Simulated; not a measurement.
Consider a periodic stack without vacuum, fluorite-type NiSi2 (0 0 1) on anatase TiO2 (0 0 1) (film strained to the substrate, faces as cut): substrate slab Ti8O14, film Ni4Si8, surface cells [[0, 1], [-1, 0]] and [[1, 0], [1, 1]], film strained by -1.3 and -1.3 %, faces Ti/Ti and Si/Ni as cut (like faces can put a slab off its formula). Its start:

```
CELL_PARAMETERS angstrom
      3.79876     0.00000    -0.06078
      0.00000     3.79876    -0.02751
     -2.10968     0.40487    29.99097
ATOMIC_POSITIONS crystal
  Ti 0.28872 0.98807 0.02477
  Ti 0.10295 0.97407 0.26481
  O  0.28202 0.48702 0.03594
  O  0.47900 0.98431 0.08767
  Ti 0.02487 0.47807 0.18340
  Ti 0.46933 0.48366 0.10243
  O  0.97977 0.48335 0.11642
  O  0.03428 0.97734 0.19744
  O  0.51409 0.47829 0.16886
  O  0.09371 0.47469 0.25024
  Ti 0.65795 0.96865 0.34583
  Ti 0.25429 0.96630 0.59067
  O  0.61139 0.97315 0.27860
  O  0.66725 0.46809 0.35997
  O  0.14726 0.96933 0.33153
  O  0.69104 0.96552 0.41277
  Ti 0.25426 0.46167 0.50901
  Ti 0.70071 0.46482 0.42731
  O  0.20996 0.46406 0.44190
  O  0.30314 0.96180 0.52462
  O  0.74885 0.46277 0.49382
  O  0.17014 0.45858 0.57399
  Ni 0.51397 0.00840 0.79314
  Ni 0.96895 0.47207 0.70360
  Ni 0.74084 0.99032 0.97218
  Ni 0.15031 0.49096 0.88129
  Si 0.98958 0.97529 0.74695
  Si 0.49293 0.50526 0.74879
  Si 0.42452 0.47676 0.66140
  Si 0.81301 0.97703 0.65234
  Si 0.20902 0.98962 0.92980
  Si 0.68239 0.49184 0.93047
  Si 0.61050 0.49818 0.83868
  Si 0.06040 0.99411 0.83866
```

The start was prepared with a machine-learned potential, and the result is one local minimum, with the in-plane cell held and forces under 0.04 eV/Å; the film can end far from its bulk form.

Method: PBE (plane waves to 420 eV, PAW). Scalar-relativistic, without spin–orbit coupling; the runs are not spin-polarised; PBE gaps are too small against experiment. Its k-point mesh 8×8×1, Fermi–Dirac width 0.05 eV.

Predict the relaxed interface.


```
Quantity                                                                                                                  Value
--------------------------------------------------------------------------------  ---------------------------------------------
interface area                                                                                                          14.4 Å²
period                                                                                                                  30.11 Å
gaps between the outermost planes at the two interfaces                                                         1.87 and 1.68 Å
Si–Ti contacts across the interfaces within 1.22 times the sum of covalent radii                                 5, mean 2.76 Å
Ni–Ti contacts across the interfaces within 1.22 times the sum of covalent radii                                 2, mean 2.53 Å
estimate of the barrier                                                           withheld, since the two interfaces are unlike
```
